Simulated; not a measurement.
Start of a relaxation of rock-salt YAs (0 0 1) on silicon (0 0 1) (film strained to the substrate, started from cuts of the bulks and a machine-learned relaxation; slabs Si60 and As16Y16, which can lie off the formulas), prepared with a machine-learned potential:

```
CELL_PARAMETERS angstrom
      8.64883     0.00000     0.01272
      0.00000     8.64883    -0.03835
     -0.24656    -3.58555    27.95102
ATOMIC_POSITIONS crystal
  Si 0.81283 0.60557 0.08552
  Si 0.40484 0.80520 0.08107
  Si 0.61405 0.21491 0.09014
  Si 0.20305 0.42528 0.09026
  Si 0.00268 0.01223 0.08637
  Si 0.57669 0.60004 0.04263
  Si 0.18448 0.86985 0.03663
  Si 0.43956 0.36566 0.05369
  Si 0.02213 0.50265 0.03566
  Si 0.79829 0.08667 0.03879
  Si 0.91452 0.35792 0.18619
  Si 0.51107 0.56114 0.18531
  Si 0.70697 0.95775 0.18430
  Si 0.31015 0.15740 0.18427
  Si 0.10633 0.76318 0.18541
  Si 0.71624 0.43575 0.13756
  Si 0.30619 0.64545 0.13688
  Si 0.50485 0.03055 0.13407
  Si 0.10818 0.23438 0.13541
  Si 0.90318 0.83429 0.13489
  Si 0.81241 0.70367 0.28299
  Si 0.41202 0.90375 0.28294
  Si 0.61225 0.30312 0.28265
  Si 0.21352 0.50383 0.28284
  Si 0.01207 0.10365 0.28300
  Si 0.61058 0.78150 0.23414
  Si 0.21008 0.98244 0.23409
  Si 0.41117 0.38100 0.23345
  Si 0.01184 0.58234 0.23441
  Si 0.81035 0.17959 0.23396
  Si 0.91501 0.44648 0.38030
  Si 0.51478 0.64613 0.38061
  Si 0.71502 0.04626 0.38074
  Si 0.31522 0.24708 0.38060
  Si 0.11497 0.84696 0.38069
  Si 0.71335 0.52462 0.33163
  Si 0.31380 0.72505 0.33185
  Si 0.51369 0.12512 0.33180
  Si 0.11400 0.32525 0.33165
  Si 0.91354 0.92495 0.33191
  Si 0.81549 0.78591 0.47818
  Si 0.41692 0.98951 0.47896
  Si 0.61873 0.38610 0.47834
  Si 0.21575 0.59171 0.47842
  Si 0.01885 0.19169 0.47833
  Si 0.61507 0.86689 0.42941
  Si 0.21678 0.06873 0.42939
  Si 0.41618 0.46783 0.42954
  Si 0.01482 0.66735 0.42909
  Si 0.81754 0.26774 0.42914
  Si 0.92004 0.53156 0.57056
  Si 0.49710 0.69956 0.57443
  Si 0.70599 0.08619 0.57427
  Si 0.34214 0.36328 0.57435
  Si 0.13023 0.97268 0.57455
  Si 0.71217 0.60776 0.52731
  Si 0.31228 0.81319 0.52797
  Si 0.52356 0.20808 0.52788
  Si 0.12402 0.41291 0.52744
  Si 0.91764 0.00904 0.52502
  As 0.67134 0.36867 0.75794
  As 0.17504 0.36885 0.75616
  As 0.67048 0.85560 0.75754
  As 0.17280 0.85826 0.75869
  As 0.92150 0.06509 0.65836
  As 0.42264 0.06453 0.65661
  As 0.92143 0.56347 0.65374
  As 0.42164 0.55937 0.64130
  As 0.66183 0.48924 0.96015
  As 0.16487 0.47306 0.96001
  As 0.68502 0.97950 0.96427
  As 0.18623 0.98225 0.96302
  As 0.92168 0.16733 0.86020
  As 0.42384 0.16580 0.85766
  As 0.92278 0.66906 0.86041
  As 0.42118 0.66854 0.85773
  Y  0.92191 0.11233 0.75939
  Y  0.42216 0.11046 0.75639
  Y  0.92201 0.61281 0.75891
  Y  0.42202 0.61011 0.75421
  Y  0.66797 0.30763 0.65760
  Y  0.16968 0.28645 0.65499
  Y  0.67417 0.83982 0.65594
  Y  0.17555 0.82350 0.65789
  Y  0.91838 0.23922 0.96093
  Y  0.42777 0.22425 0.95730
  Y  0.93342 0.72591 0.96245
  Y  0.41602 0.72741 0.96041
  Y  0.67161 0.41810 0.85889
  Y  0.17264 0.41430 0.85817
  Y  0.66947 0.91480 0.85949
  Y  0.16999 0.91425 0.86015
```

Calculation: PBE (plane waves to 420 eV, PAW). No spin–orbit coupling; the runs are not spin-polarised. Its k-point mesh 3×3×1, Fermi–Dirac width 0.05 eV.

Held fixed: cell quantities a, b, gamma; free forces relaxed under 0.04 eV/Å.

Q: What does it relax into, and how much energy is released?

A: The energy falls by 3.664 eV, and the end has space group P1.

```
CELL_PARAMETERS angstrom
      8.64748    -0.00225    -0.15339
     -0.00128     8.64670    -0.19587
     -0.78282    -4.09256    28.20657
ATOMIC_POSITIONS crystal
  Si 0.81122 0.57940 0.08760
  Si 0.40199 0.77308 0.08414
  Si 0.61398 0.19141 0.09181
  Si 0.21472 0.39672 0.09311
  Si 0.99174 0.98350 0.08538
  Si 0.56742 0.56220 0.04446
  Si 0.15537 0.79685 0.04356
  Si 0.43402 0.32576 0.05066
  Si 0.05261 0.53958 0.04666
  Si 0.80542 0.10756 0.03810
  Si 0.93235 0.33778 0.18800
  Si 0.53134 0.54139 0.18674
  Si 0.71727 0.93731 0.18513
  Si 0.32177 0.13437 0.18326
  Si 0.11980 0.74604 0.18616
  Si 0.72966 0.41058 0.14004
  Si 0.31954 0.61988 0.14104
  Si 0.51222 0.00459 0.13358
  Si 0.11198 0.20815 0.13489
  Si 0.90888 0.81311 0.13630
  Si 0.84028 0.69286 0.28405
  Si 0.43792 0.89328 0.28320
  Si 0.63697 0.29140 0.28263
  Si 0.24180 0.49368 0.28305
  Si 0.03752 0.09260 0.28309
  Si 0.63302 0.76748 0.23578
  Si 0.22990 0.96882 0.23459
  Si 0.43125 0.36268 0.23285
  Si 0.03509 0.56874 0.23517
  Si 0.82960 0.16333 0.23420
  Si 0.95073 0.44393 0.38064
  Si 0.55457 0.64427 0.38246
  Si 0.75332 0.04531 0.37919
  Si 0.35000 0.24928 0.38001
  Si 0.15757 0.84645 0.38025
  Si 0.74402 0.51787 0.33204
  Si 0.35048 0.71915 0.33231
  Si 0.54369 0.12000 0.33173
  Si 0.14319 0.32067 0.33113
  Si 0.94902 0.91933 0.33200
  Si 0.87937 0.79381 0.47537
  Si 0.46915 0.00209 0.47394
  Si 0.66321 0.39475 0.48123
  Si 0.26258 0.59689 0.48035
  Si 0.05937 0.19998 0.47843
  Si 0.66790 0.87363 0.42855
  Si 0.25651 0.07863 0.42870
  Si 0.45738 0.47023 0.43173
  Si 0.06698 0.66834 0.42737
  Si 0.85293 0.27093 0.42958
  Si 0.98380 0.60224 0.57706
  Si 0.60931 0.80706 0.56454
  Si 0.74473 0.05054 0.57040
  Si 0.33485 0.28601 0.57166
  Si 0.22982 0.02587 0.56799
  Si 0.77663 0.62732 0.52329
  Si 0.37788 0.83146 0.52184
  Si 0.56836 0.21741 0.53074
  Si 0.15720 0.42584 0.52983
  Si 0.97604 0.02050 0.52743
  As 0.60654 0.37614 0.75501
  As 0.10939 0.37493 0.75530
  As 0.61287 0.87733 0.76088
  As 0.10321 0.87965 0.75684
  As 0.84542 0.08337 0.65209
  As 0.34417 0.05695 0.65168
  As 0.84947 0.55808 0.64992
  As 0.34801 0.58224 0.65646
  As 0.64261 0.50250 0.96247
  As 0.14131 0.47792 0.96236
  As 0.64856 0.98065 0.96622
  As 0.14321 0.99778 0.95946
  As 0.86855 0.18545 0.85735
  As 0.37590 0.18028 0.85481
  As 0.87635 0.68025 0.85898
  As 0.37293 0.68292 0.86093
  Y  0.85144 0.12686 0.75564
  Y  0.35263 0.12630 0.75492
  Y  0.86694 0.62707 0.75574
  Y  0.36141 0.62327 0.75807
  Y  0.58364 0.32348 0.65300
  Y  0.10885 0.33314 0.65390
  Y  0.59149 0.81045 0.66255
  Y  0.10521 0.82118 0.65670
  Y  0.90074 0.23701 0.95761
  Y  0.38438 0.22056 0.95287
  Y  0.90661 0.74785 0.96019
  Y  0.38077 0.74211 0.96260
  Y  0.61874 0.43375 0.85829
  Y  0.11814 0.43119 0.85737
  Y  0.63325 0.93442 0.86158
  Y  0.12639 0.92731 0.85799
```
